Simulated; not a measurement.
Response to strain in BaTiO3

Base system: BaTiO₃ (space group P4mm, No. 99; a = 3.9723 Å, c = 4.1128 Å). Axes: x, y, z lie along a, b, c of the conventional cell.

Strains are applied to the cell and any free atomic positions relax; under biaxial strain the out-of-plane vector relaxes too; under stress the whole cell relaxes.

Computed with r2SCAN (PAW; 500 eV plane waves; no spin-orbit coupling).

Notes on the quantities. energy relative to the base: free energy F.

```json
[
 {"change": "base", "band gap": "2.23 eV", "energy relative to the base": "0 meV/atom", "shortest interatomic distance": "3.442 bohr", "width of the top valence band": "1.30 eV"},
 {"change": "biaxial strain −4.36 %, plane normal [001], relaxed out of plane", "band gap": "2.35 eV", "energy relative to the base": "+41 meV/atom", "shortest interatomic distance": "3.372 bohr", "width of the top valence band": "1.99 eV"},
 {"change": "biaxial strain −0.74 %, plane normal [001], relaxed out of plane", "band gap": "2.25 eV", "energy relative to the base": "+1.3 meV/atom", "shortest interatomic distance": "3.433 bohr", "width of the top valence band": "1.41 eV"},
 {"change": "biaxial strain +2.06 %, plane normal [001], relaxed out of plane", "band gap": "2.16 eV", "energy relative to the base": "+9.6 meV/atom", "shortest interatomic distance": "3.464 bohr", "width of the top valence band": "1.08 eV"},
 {"change": "biaxial strain +4.12 %, plane normal [001], relaxed out of plane", "band gap": "2.05 eV", "energy relative to the base": "+37 meV/atom", "shortest interatomic distance": "3.485 bohr", "width of the top valence band": "0.96 eV"},
 {"change": "isotropic strain +3.88 %", "band gap": "___", "energy relative to the base": "___", "shortest interatomic distance": "3.351 bohr", "width of the top valence band": "___"},
 {"change": "uniaxial stress, 1 GPa compression along z", "band gap": "2.23 eV", "energy relative to the base": "+0.4 meV/atom", "shortest interatomic distance": "3.458 bohr", "width of the top valence band": "1.22 eV"},
 {"change": "uniaxial stress, 3 GPa compression along x", "band gap": "2.24 eV", "energy relative to the base": "+1.6 meV/atom", "shortest interatomic distance": "3.434 bohr", "width of the top valence band": "–"}
]
```

Q: Complete the table.

A: 
- isotropic strain +3.88 %, band gap: 2.07 eV
- isotropic strain +3.88 %, energy relative to the base: +68 meV/atom
- isotropic strain +3.88 %, width of the top valence band: 1.47 eV

Beyond what the load breaks, stability against distortions was not tested. The final runs are not spin-polarised.
